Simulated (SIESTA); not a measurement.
Input and output of a self-consistent single point for Rb2PtCl6 (Fm-3m, 18 atoms in the cell) (SIESTA).

Computed with SIESTA with GGA PBEsol, numerical atomic orbitals DZP, PseudoDojo PBEsol standard norm-conserving potentials (rewritten from UPF to PSML).

The change in words: 1 x 2 x 1 supercell, mesh divided and rounded up; kgrid.MonkhorstPack: 3 3 3 → 3 2 3. Reference geometry:
```
Rb2PtCl6
1.0
    0.00000     4.98732     4.98732
    4.98732     0.00000     4.98732
    4.98732     4.98732     0.00000
Rb Pt Cl
2 1 6
Direct
  0.25000   0.25000   0.25000
  0.75000   0.75000   0.75000
  0.00000   0.00000   0.00000
  0.76586   0.23414   0.76586
  0.23414   0.76586   0.23414
  0.76586   0.23414   0.23414
  0.23414   0.76586   0.76586
  0.76586   0.76586   0.23414
  0.23414   0.23414   0.76586
```

Reference input (self-consistent single point, DFT, GGA PBEsol, numerical atomic orbitals DZP, PseudoDojo PBEsol standard norm-conserving potentials (rewritten from UPF to PSML)): XC.functional = GGA; XC.authors = PBEsol; potentials = PseudoDojo PBEsol standard; PAO.BasisSize = DZP; PAO.EnergyShift = 0.01 Ry; MeshCutoff = 350 Ry; kgrid.MonkhorstPack = 3 3 3; OccupationFunction = FD; ElectronicTemperature = 10 K; MaxSCFIterations = 150; SCF.Mixer.Method = Pulay; SCF.Mixer.Weight = 0.25. This run's input differs from it in these lines:

```diff
@@ -4,3 +4,3 @@
 
-NumberOfAtoms                9
+NumberOfAtoms                18
 NumberOfSpecies              3
@@ -14,3 +14,3 @@
      0.000000000    0.707106739    0.707106739
-     0.707106739    0.000000000    0.707106739
+     1.414213479    0.000000000    1.414213479
      0.707106739    0.707106739    0.000000000
@@ -20,10 +20,19 @@
      0.353553370    0.353553370    0.353553370  1
+     1.060660109    0.353553370    1.060660109  1
      1.060660109    1.060660109    1.060660109  1
+     1.767766849    1.060660109    1.767766849  1
      0.000000000    0.000000000    0.000000000  2
+     0.707106739    0.000000000    0.707106739  2
      0.707106739    1.083089535    0.707106739  3
+     1.414213479    1.083089535    1.414213479  3
      0.707106739    0.331123944    0.707106739  3
+     1.414213479    0.331123944    1.414213479  3
      0.331123944    0.707106739    0.707106739  3
+     1.038230683    0.707106739    1.414213479  3
      1.083089535    0.707106739    0.707106739  3
+     1.790196274    0.707106739    1.414213479  3
      0.707106739    0.707106739    1.083089535  3
+     1.414213479    0.707106739    1.790196274  3
      0.707106739    0.707106739    0.331123944  3
+     1.414213479    0.707106739    1.038230683  3
 %endblock AtomicCoordinatesAndAtomicSpecies
@@ -37,3 +46,3 @@
     3   0   0  0.0
-    0   3   0  0.0
+    0   2   0  0.0
     0   0   3  0.0
```

Log, with long lists cut:

```
        iscf     Eharris(eV)        E_KS(eV)     FreeEng(eV)     dDmax    Ef(eV) dHmax(eV)
   scf:    1   -15202.493332   -15336.137847   -15336.137847  1.481540 -1.683598 37.836866
   scf:    2   -15394.087576   -15397.708022   -15397.708022  0.892373 -4.762272  3.701034
   scf:    3   -15400.479254   -15399.827790   -15399.827790  0.073662 -4.470577  1.281766
   scf:    4   -15400.242023   -15400.086552   -15400.086552  0.072926 -4.848805  0.330003
   scf:    5   -15400.119217   -15400.108639   -15400.108639  0.026327 -4.899369  0.226474
   scf:    6   -15400.111406   -15400.111802   -15400.111802  0.005778 -4.924301  0.064475
   scf:    7   -15400.112751   -15400.112327   -15400.112327  0.003280 -4.921788  0.025037
   scf:    8   -15400.112372   -15400.112364   -15400.112364  0.000708 -4.916674  0.002247
   scf:    9   -15400.112363   -15400.112364   -15400.112364  0.000070 -4.916322  0.003243
   scf:   10   -15400.112365   -15400.112364   -15400.112364  0.000067 -4.916494  0.000026
   scf:   11   -15400.112364   -15400.112364   -15400.112364  0.000002 -4.916490  0.000009
SCF Convergence by DM+H criterion
max |DM_out - DM_in|         :     0.0000023035
max |H_out - H_in|      (eV) :     0.0000085635
SCF cycle converged after 11 iterations

Using DM_out to compute the final energy and forces

siesta: E_KS(eV) =           -15400.1124

siesta: E_KS - E_eggbox =    -15400.1124

siesta: Atomic forces (eV/Ang):
     1   -0.000422    0.000310   -0.000422
     2   -0.000422    0.000310   -0.000422
     3    0.000422   -0.000310    0.000422
   [... 15 lines left out ...]
   Tot   -0.000000   -0.000000   -0.000000
   Max    0.077894
   Res    0.036688    sqrt( Sum f_i^2 / 3N )
   Max    0.077894    constrained

Stress tensor Voigt[x,y,z,yz,xz,xy] (kbar):       11.22       11.24       11.22       -0.06        0.02       -0.06
(Free)E + p*V (eV/cell)   -15403.5889
Target enthalpy (eV/cell)   -15400.1124

   [... lines left out ...]
siesta: FreeEng =    -15400.112364
siesta: Cell volume =        496.205638 Ang**3
siesta:         -11.22512636         -8.56531422  kBar
   [... lines left out ...]
     7     0.010718    6.989282  Cl
     8     0.010718    6.989282  Cl
     9     0.010718    6.989282  Cl
    10     0.010718    6.989282  Cl
    11     0.010597    6.989403  Cl
    12     0.010597    6.989403  Cl
    13     0.010597    6.989403  Cl
    14     0.010597    6.989403  Cl
    15     0.010597    6.989403  Cl
    16     0.010597    6.989403  Cl
    17     0.010597    6.989403  Cl
    18     0.010597    6.989403  Cl
 Total     0.000000
```

The run converged in 11 iterations. Against the reference run the free energy stays essentially unchanged (within 1 meV/atom), the pressure moves little (-1.11 to -1.12 GPa), the largest force hardly changes (0.077 to 0.078 eV/Å) and the gap on the mesh goes from 2.042 to 1.950 eV. The crystal is the same in both runs: the gap differs because the two coarse meshes sample different k-points, and neither value is a converged band gap.

The starting cell comes from a database of computed structures (which also holds hypothetical and non-ambient phases and stackings), without a prior relaxation at this level. Spin-orbit coupling is off. Values carry the incompleteness of an atom-centred basis. The basis of the alkali or alkaline-earth atoms may lack their empty d shell, which can raise the gap.

Cost on one core of a shared machine: roughly 90 s.
